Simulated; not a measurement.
**Response to strain in PbO**

The reference is PbO (space group P4/nmm, No. 129; a = 4.0342 Å, c = 4.9937 Å; layered, stacked along the Cartesian z axis). Axes: x, y, z lie along a, b, c of the conventional cell.

Strains are applied to the cell and any free atomic positions relax; under biaxial strain the out-of-plane vector relaxes too.

Calculations: Kohn–Sham DFT with the PBE-D3(BJ) functional, run with PAW and 420 eV plane waves, spin-orbit coupling left out.

Notes on the quantities. band gap: an upper bound: an edge found on the path is not a true extremum; the base alone; pressure: mean of the normal stresses, compression positive.

| variant | ratio −ε⊥/ε∥ | band gap | pressure | shortest interatomic distance |
|---|---|---|---|---|
| base | – | 1.27 eV | 0.01 GPa | 2.341 Å |
| biaxial strain −3.00 %, plane normal [001], relaxed out of plane | 1.41 | 1.07 eV | 2.42 GPa | 2.313 Å |
| biaxial strain −2.40 %, plane normal [001], relaxed out of plane | 1.42 | 1.10 eV | 1.89 GPa | 2.319 Å |
| biaxial strain −1.80 %, plane normal [001], relaxed out of plane | 1.43 | 1.14 eV | 1.38 GPa | 2.324 Å |

With Pb present, leaving out spin-orbit coupling can change the band edges. Stability against distortions was not tested. The program warned that a D3 coordination switch lies within reach, so dispersion energies are less smooth here.
